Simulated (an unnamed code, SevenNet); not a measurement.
For MoPt2 (Immm, No. 71), the machine-learned potential SevenNet-0 (trained on PBE and PBE+U data) gives:

| Property | Result |
|---|---|
| equilibrium volume per atom | 15.49 Å³/atom |
| formation enthalpy | -0.411 eV/atom |

**Question.** What does r²SCAN (PAW; the unnamed code) give for the same quantities?

**Answer.** 
- equilibrium volume per atom: 15.11 Å³/atom (drops by 2.5 %)
- formation enthalpy: -0.388 eV/atom (moves by +0.023 eV/atom)

Changes are worked out from the printed values.

Unless a cell is named, each level is at its own relaxed cell (SevenNet-0 15.49, r²SCAN 15.11 Å³/atom).

Levels without +SOC leave out spin–orbit coupling, which shifts energies and cells of such heavy elements.

The crystal itself was run without spin with r²SCAN; a magnetic state was not tried in these runs.

Caveats: the relaxation could not lower the start's symmetry, so the cell can be a saddle point above a distorted one (SevenNet-0, r²SCAN). The unnamed code's density-functional and Hartree–Fock values are scalar-relativistic unless marked +SOC, with PAW data made under PBE.
